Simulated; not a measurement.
Unnamed-code run on InAs (R3m, 2 atoms in the cell): self-consistent single point

Method: LDA (PW92), PAW files made with PBE (plane waves; the unnamed code).

This input was run:

Unnamed-code input:
```yaml
crystal:
  lattice:
    - [0.00000000, 3.02091000, 3.02091000]
    - [3.02091000, 0.00000000, 3.02091000]
    - [3.02091000, 3.02091000, 0.00000000]
  atoms:
    - { symbol: In, position: [0.00477800, 0.00477800, 0.00477800] }
    - { symbol: As, position: [0.25000000, 0.25000000, 0.25000000] }
basis:
  ecutwfc: 30.9 Ry
kpoints:
  mp_grid: { grid: [7, 7, 7] }
hamiltonian:
  xc: lda
  pseudopotentials: { paw: { folder: ./paw }, kind: paw }
scf:
  occupations: { method: fermi_dirac, width: 0.0037 Ry }
output:
  forces: true
  eigenvalues: true
  stress: true
```

Output, abridged:

```
WARN dft: RAYON_NUM_THREADS=1 ignored (pool sized by the plan → 1); use --threads N
Pseudopotentials: kind: paw
Pseudopotential: In, paw, valence charge 13
Pseudopotential: As, paw, valence charge 15
Crystal: 2 atoms, lattice volume = 55.137 Å³
Basis set: ecut = 420.4159175005146 eV, 1067 PW (Γ)
Bands: 18, of which v1, the nominal top of the filled ones, is band 14 counted from 1 (13 counted from 0)
Symmetry: 6 space group operations
Space group: R3m (ITA 160), of the structure as read, at distance tolerance 3.8e-5 Å
k-points: 44 of 343 (time reversal used)
PAW frozen core: In, regenerated for the run's functional, and the local potential with it
PAW frozen core: As, regenerated for the run's functional, and the local potential with it
Initial density: superposition of atomic densities (chi_scale 0.1, normalization cell, long waves kept (reshape's long-wave potential 0.00 eV rms))
Initial wavefunctions: pseudopotential atomic-orbital guess
Eigensolver: davidson
Functional: x = slater, c = lda
SCF iter   1: F=—  HF=-10231.410330 eV  |F-HF|=—  |Δ(HF+E_count)|=         —  Δρ=2.78e-2  dr2=3.81e-1  ethr=3.10e-3  ⟨swp⟩=6.0  Hψ=3979  notcnv=0
all-band conjugate gradients solve this SCF's bands
preconditioner: auto → none
SCF iter   2: F=—  HF=-10231.301647 eV  |F-HF|=—  |Δ(HF+E_count)|=   1.09e-1  Δρ=1.24e-2  dr2=6.37e-2  ethr=1.36e-3  ⟨swp⟩=2.0  Hψ=1319  notcnv=0
SCF iter   3: F=—  HF=-10231.286855 eV  |F-HF|=—  |Δ(HF+E_count)|=   1.48e-2  Δρ=2.54e-3  dr2=8.01e-3  ethr=2.27e-4  ⟨swp⟩=2.8  Hψ=1484  notcnv=0
SCF iter   4: F=—  HF=-10231.283411 eV  |F-HF|=—  |Δ(HF+E_count)|=   3.44e-3  Δρ=6.69e-4  dr2=1.18e-4  ethr=2.86e-5  ⟨swp⟩=2.0  Hψ=1584  notcnv=0
SCF iter   5: F=—  HF=-10231.283433 eV  |F-HF|=—  |Δ(HF+E_count)|=   2.23e-5  Δρ=1.79e-4  dr2=5.96e-6  ethr=4.22e-7  ⟨swp⟩=3.0  Hψ=1409  notcnv=0
SCF iter   6: F=—  HF=-10231.283441 eV  |F-HF|=—  |Δ(HF+E_count)|=   7.66e-6  Δρ=1.32e-5  dr2=4.20e-8  ethr=3.57e-10  ⟨swp⟩=3.7  Hψ=3564  notcnv=0
SCF iter   7: F=-10231.283441 eV  HF=-10231.283441 eV  |F-HF|=2.14e-8  |Δ(HF+E_count)|=   2.03e-8  Δρ=5.49e-6  dr2=1.52e-8  ethr=1.50e-10  ⟨swp⟩=4.9  Hψ=3499  notcnv=0
SCF 1 converged in 7 iterations: F = -10231.283441 eV  dr2 = 1.52e-8
SCF converged after 7 iterations
Free energy (F): -10231.283441 eV
Harris-Foulkes:  -10231.283441 eV  (|F-HF|=2.14e-8)
Internal energy: -10231.282870 eV  (E = F + TS)
E sigma→0 (E₀):  -10231.283156 eV
Entropy (-TS):   -0.000571 eV (-0.285 meV/atom)
Fermi energy:    7.464090 eV
--- Per-component energies (eV) ---
  E_band       = -326.356445
  E_kinetic    = 318.404072
  E_local      = -3483.339545  (includes V_loc(G=0)·N_el)
  E_nonlocal   = -59.469422
  E_hartree    = 1729.978958
  E_xc         = -212.285870
  E_vxc        = -164.617083  (∫ρ·V_xc dr)
  E_paw        = -6001.848858  (= ΣΔE_a)
  E_vpaw       = -397.285272  (= ΣTr[D̂ρ^β])
  E_aug_tail   = 0.000079  (compensation charges beyond the density's cutoff)
  E_ewald      = -2525.082049
  E_core_change = 2.359764  (= ΣΔE_core)
  E_smearing   = -0.000571  (= −TS)
  E_closure    = 0.000000  (closes the sum)
  Σ components = -10231.283441   (vs F -10231.283441, Δ=0.00e0)
--- Forces (eV/Å), atoms counted from 1 ---
  atom   1  In    -0.23471372    -0.23471372    -0.23471372
  atom   2  As     0.23471741     0.23471741     0.23471741
  max |Σ_I F_I| component: 3.69e-6 eV/Å
--- Stress (GPa, compression-positive) ---
       -0.380765       0.694478       0.694478
        0.694478      -0.380765       0.694478
        0.694478       0.694478      -0.380765
  P = ⅓ Tr σ = -0.3808 GPa (-3.808 kbar)
  The stress holds the Pulay correction. Without it, at fixed plane waves, as pw.x and ABINIT print it: P = -0.4034 GPa
--- Band table (eV; the first three rows and the last of 44) ---
  k-point 0: bands = ["-27.7669", "-27.7611", "-27.7611", "-27.7530", "-27.7530", "-6.9750", "-6.9506", "-6.9506", "-6.8279", "-6.8279", "-4.5559", "6.9682", "7.2784", "7.4544", "7.4544", "11.1878", "11.1878", "11.3273"]
  k-point 1: bands = ["-27.7669", "-27.7611", "-27.7611", "-27.7530", "-27.7530", "-6.9879", "-6.9574", "-6.9439", "-6.8283", "-6.8277", "-4.3451", "5.1737", "7.0540", "7.2170", "8.4289", "11.4242", "11.5100", "11.6909"]
  k-point 2: bands = ["-27.7668", "-27.7610", "-27.7610", "-27.7530", "-27.7528", "-7.0420", "-6.9442", "-6.9314", "-6.8267", "-6.8243", "-3.7899", "3.1782", "6.6188", "6.7974", "8.3983", "11.8785", "12.1349", "12.8610"]
  k-point 43: bands = ["-27.7670", "-27.7608", "-27.7607", "-27.7530", "-27.7529", "-7.1056", "-6.9126", "-6.9053", "-6.8278", "-6.8235", "-2.9247", "1.5000", "5.2392", "6.1911", "9.3876", "11.6726", "12.6043", "14.3651"]
```

The run converged in 7 iterations.

The starting cell has typed, rounded lattice constants, without a prior relaxation at this level. Its lattice was rescaled by up to half a per cent. One atom was moved a little off its site on purpose. The unnamed code's pressure includes its estimate of the finite-basis (Pulay) stress. The run gives no clean gap (levels at the Fermi energy touch, overlap or are partly filled at this smearing), which alone does not show that the compound is a metal.
